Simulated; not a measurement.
Stackings of Pb-slab on GaS

Shifts are of the upper layer in fractions of its own cell; each row is held in its registry by symmetry or ends near it. The vacuum step is the top level less the bottom one. Sheets (the planes next to the gap being S below and Pb above; layers strained to one cell).

Values marked by level come from PBE+D3(BJ) (plane waves to 420 eV, PAW); PBE (plane waves to 420 eV, PAW); r2SCAN (plane waves to 500 eV, PAW). Geometries and values that name no level are of the first. Spin–orbit coupling is left out; with elements this heavy it can move edges by tenths of an eV. A dipole correction is on.

```json
[
 {"registry and contact": "antiparallel, no shift, started at 2.9 Å; facing atoms over hollows or bridges", "space group": "P3m1", "spacing (Å)": "3.25", "energy over the lowest (meV/Å²)": "0.0", "vacuum step (eV)": "-0.22"},
 {"registry and contact": "antiparallel, shifted by (1/3,2/3), started at 2.9 Å; facing atoms over hollows or bridges", "space group": "P3m1", "spacing (Å)": "3.38", "energy over the lowest (meV/Å²)": "1.6", "vacuum step (eV)": "-0.21"},
 {"registry and contact": "parallel, no shift, started at 2.9 Å; facing atoms over hollows or bridges", "space group": "P3m1", "spacing (Å)": "3.32", "energy over the lowest (meV/Å²)": "0.9", "vacuum step (eV)": "-0.22"},
 {"registry and contact": "parallel, shifted by (1/3,2/3), started at 2.9 Å; facing atoms over hollows or bridges", "space group": "P3m1", "spacing (Å)": "3.30", "energy over the lowest (meV/Å²)": "0.8", "vacuum step (eV)": "-0.22"},
 {"registry and contact": "parallel, shifted by (2/3,1/3), started at 2.9 Å; facing Pb atop S", "space group": "P3m1", "spacing (Å)": "…", "energy over the lowest (meV/Å²)": "1.7", "vacuum step (eV)": "-0.12"}
]
```

What belongs in the gaps?


- parallel, shifted by (2/3,1/3), started at 2.9 Å; facing Pb atop S, spacing (Å): 3.47
